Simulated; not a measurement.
## Na2S: response to strain

Base system: Na₂S in the anti-fluorite structure (space group Fm-3m, No. 225; a = 6.501 Å). Axes: x, y, z lie along the cube axes.

Strains are applied to the cell and any free atomic positions relax; under biaxial strain the out-of-plane vector relaxes too.

Calculations: unnamed code, PBEsol, PAW, cutoff 420 eV, without spin-orbit coupling.

| biaxial strain, plane normal [111], relaxed out of plane (%) | band gap (eV) |
|---|---|
| 0 | 2.43 |
| 0.42 | 2.40 |
| 0.83 | 2.37 |
| 1.25 | ? |
| 1.67 | 2.31 |
| 2.08 | 2.28 |
| 2.5 | 2.25 |

Q: Fit E_g = E₀ + Dε (ε in %) to the rows shown and predict the withheld row.

A: Least squares on the printed values gives E₀ = 2.43 eV, D = -72.0 meV per % of strain (largest residual 0.00 eV); this predicts 2.34 eV, and the run gives 2.34 eV, in agreement.

Whether these cells are dynamically stable was not tested.
